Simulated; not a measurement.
Consider SrTiO₃ in the cubic perovskite structure (space group Pm-3m, No. 221; a = 3.936 Å). Axes: x, y, z lie along the cube axes.

Level of theory: PBE, spin-orbit coupling left out, earlier PAW set.

A first run, uniaxial strain ε_zz = +1.08 %, gives secant values C11 ≈ 300 GPa and C12 ≈ 96 GPa from its stress. A second run applies biaxial strain +2.56 %, plane normal [001], relaxed out of plane.

What does linear elasticity predict for −ε⊥/ε∥ in the second run, and what does the run give?

Linear elasticity: 2 C12/C11 = 0.64. The run gives 0.57; any difference comes from nonlinear terms at these strains and numerical noise.

Stability against distortions was not tested. All final runs are without spin polarisation. Many cubic perovskites are stable only at high temperature; tilts and polar distortions were not tested.
